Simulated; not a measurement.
Base system: BAs in the zinc blende structure (space group F-43m, No. 216; a = 4.809 Å). Axes: x, y, z lie along the cube axes.

Level of theory: DFT with PBE, PAW potentials and a 420 eV plane-wave cutoff, without spin-orbit coupling.

Modification: uniaxial strain ε_zz = +3.00 %, all other strain components held at zero; the atoms relax in the strained cell.

### Question
Predict the stress tensor and what it implies for the stiffness.

### Answer
Stress of the strained cell less that of the base (GPa, compression positive):
```
  -1.62    0.00    0.00
   0.00   -1.62    0.00
   0.00    0.00   -7.72
```

Then −Δσ_ii/ε with ε = 0.0300 gives secant stiffness values (nonlinear terms included at this strain): C33 ≈ 257 GPa, C13 ≈ 54 GPa and C23 ≈ 54 GPa.

As a check, the harmonic strain energy −½ V₀ Δσ:ε is 10 meV/atom; the computed energy rise is 10 meV/atom.

Stability against distortions was not tested.
